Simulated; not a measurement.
Take MoSi$_{2}$ (space group P6_222, No. 180; a = 4.613 Å, c = 6.609 Å; a cell from a computed database, its experimental status unchecked) as the base. Axes: x lies along a and z along c of the hexagonal cell.

(Cell as relaxed with PBE.)

Levels (PAW, earlier PAW set): PBE (420 eV, without spin-orbit coupling); r2SCAN (500 eV, scalar-relativistic without spin-orbit coupling).

Each level relaxes its own structure.

```
base                      PBE    r2SCAN
-------------------  --------  --------
volume per atom      13.54 Å³  13.30 Å³
lattice parameter a   4.613 Å   4.585 Å
band gap              0.06 eV   0.16 eV
```

Modification: uniaxial stress, 5 GPa compression along z, with the cell and atoms free to relax against it.

```json
[
 {"quantity": "volume per atom", "PBE": "13.45 Å³", "r2SCAN": "…"},
 {"quantity": "band gap", "PBE": "zero", "r2SCAN": "…"},
 {"quantity": "energy relative to the base (free energy F)", "PBE": "+2.8 meV/atom", "r2SCAN": "…"}
]
```

Task: Predict the r2SCAN column.

Result: 
- volume per atom, r2SCAN: 13.22 Å³
- band gap, r2SCAN: 0.13 eV
- energy relative to the base (free energy F), r2SCAN: +2.6 meV/atom

PBE's volume per atom lies 0.23 Å³ above r2SCAN's (1.7 %); they disagree on the band gap. Neither level is exact; r2SCAN is the comparison here, not a measurement.

Load acts through the strain it causes; cell and atoms are relaxed under it. Stability under load was not tested beyond the relaxation. All final runs are without spin polarisation. Gaps under 0.05 eV, about the width of the smearing, are given as zero. A zero or small gap of MoSi2 can be the functional's error rather than a property of the material.
